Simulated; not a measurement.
**Short convergence ladders for CuZn (P4mm, 2 atoms in the cell)**

```xyz
2
Lattice="2.9411 0.0000 0.0000 0.0000 2.9411 0.0000 0.0000 0.0000 2.9411" Properties=species:S:1:pos:R:3 pbc="T T T"
Zn     1.4706     1.4706     1.5206
Cu     0.0000     0.0000     0.0000
```

Base method: PBE (plane waves, PAW).

Base settings: basis.ecutwfc = 420 eV; kpoints.mp_grid.grid = 11 11 11; hamiltonian.xc = pbe; hamiltonian.pseudopotentials = {kind: paw} (the program's default PAW files); scf.occupations.method = gaussian; scf.occupations.width = 0.1 eV.

The count of work is k-points × plane waves × bands × iterations; it is no time. 

**The cutoff for other potential files**

Level: DFT, PBE, plane waves, harder PAW files (source: dft).

In this ladder: hamiltonian.pseudopotentials = {kind: paw, source: dft}.

The second cell is the first with its lattice scaled by 0.98.

The mesh stays at the base's, so the ladder's end is converged at best in this setting alone.

The first pressure column holds the program's estimate of the finite-basis (Pulay) stress, which hides part of the cutoff error; the other is without it.

Only quantities that move along the ladder and can be compared are tabulated.

```csv
basis.ecutwfc,free energy less the last step's (meV/atom),energy of the compressed cell less the first (meV/atom),pressure (GPa),pressure without the Pulay estimate (GPa),largest difference of a force vector from the last step's (eV/Å),count of work / last
315 eV,21036.90,99.92,21.21,-1345.27,0.650,0.10
385 eV,3682.88,39.20,4.64,-303.10,0.004,0.14
490 eV,196.93,34.04,2.79,-22.42,0.004,0.19
595 eV,3.99,32.98,2.78,1.93,0.000,0.29
700 eV,0.48,32.96,2.79,2.78,0.000,0.35
840 eV,0.27,32.97,2.79,2.79,0.000,0.46
1050 eV,0.13,32.97,2.79,2.78,0.000,0.65
1400 eV,0.00,32.96,2.79,2.78,0.000,1.0
```

Coarsest basis.ecutwfc that holds the energy of the compressed cell less the first within 2 meV/atom of the last step, with all finer ones: 490 eV, at 0.19 of the last step's count of work; the step before is off by 6.2 meV/atom.

Coarsest basis.ecutwfc that holds the pressure within 0.1 GPa of the last step, with all finer ones: 490 eV, at 0.19 of the last step's count of work; the step before is off by 1.9 GPa.

Coarsest basis.ecutwfc that holds the free energy within 5 meV/atom of the last step, with all finer ones: 595 eV, at 0.29 of the last step's count of work; the step before is off by 200 meV/atom.

The energy difference between the two cells stays within 1 meV/atom of the last step's from 595 eV on, the total only from 700 eV on: much of the error is common to both cells and cancels.

At the lowest cutoff the pressure without the Pulay estimate lies 1350 GPa under the last step's, the usual sign of Pulay stress in an incomplete plane-wave basis.

**The density cutoff**

The second cell is the first with its lattice scaled by 0.98.

The mesh stays at the base's, so the ladder's end is converged at best in this setting alone.

Only quantities that move along the ladder and can be compared are tabulated.

```csv
basis.ecutrho_ratio,free energy less the last step's (meV/atom),energy of the compressed cell less the first (meV/atom),pressure (GPa)
2,-15.45,37.29,4.04
3,-0.28,33.01,2.83
4,0.00,33.01,2.80
5,0.00,33.01,2.80
6,0.00,33.01,2.80
8,0.00,33.01,2.80
10,0.00,33.01,2.80
12,0.00,33.01,2.80
16,0.00,33.01,2.80
```

Coarsest basis.ecutrho_ratio that holds the energy of the compressed cell less the first within 2 meV/atom of the last step, with all finer ones: 3; the step before is off by 4.3 meV/atom.

Coarsest basis.ecutrho_ratio that holds the free energy within 0.5 meV/atom of the last step, with all finer ones: 3; the step before is off by 15 meV/atom.

Coarsest basis.ecutrho_ratio that holds the pressure within 1 GPa of the last step, with all finer ones: 3; the step before is off by 1.2 GPa.

On the base run: the starting cell has typed, rounded lattice constants, without a prior relaxation at this level. Its lattice was rescaled by up to half a per cent. One atom was moved a little off its site on purpose. Spin polarisation is off.

Keys are those of the program.
